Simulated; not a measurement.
The starting structures come from a database of crystals and need not be the phases stable at ambient conditions.

By PBEsol, the system below comes out a metal.

**Open channels of ZrS (Fm-3m, rock salt, not sure to be the ambient phase, 2 atoms a cell, 18.1 Å³ an atom, -6 GPa at this level) against energy**

Calculation: PBEsol (plane waves, PAW).

Direction: normal of (111); mesh across the current 30×30; rigid bands, no spin-orbit coupling.

```
E − E_F (eV)  G/A, both spins (10¹⁵ S/m²)
------------  ---------------------------
-1.4                                 0.67
-1.2                                  ___
-1.0                                 0.86
-0.8                                 0.95
-0.6                                  1.0
-0.4                                  1.2
-0.2                                  1.2
0.0                                   1.3
0.2                                   1.4
0.4                                   1.5
0.6                                   ___
0.8                                   1.7
1.0                                   ___
1.2                                   2.0
1.4                                   ___
```

### Question
What belongs in the gaps?

### Answer

- -1.2, G/A, both spins (10¹⁵ S/m²): 0.78
- 0.6, G/A, both spins (10¹⁵ S/m²): 1.6
- 1.0, G/A, both spins (10¹⁵ S/m²): 1.8
- 1.4, G/A, both spins (10¹⁵ S/m²): 1.9
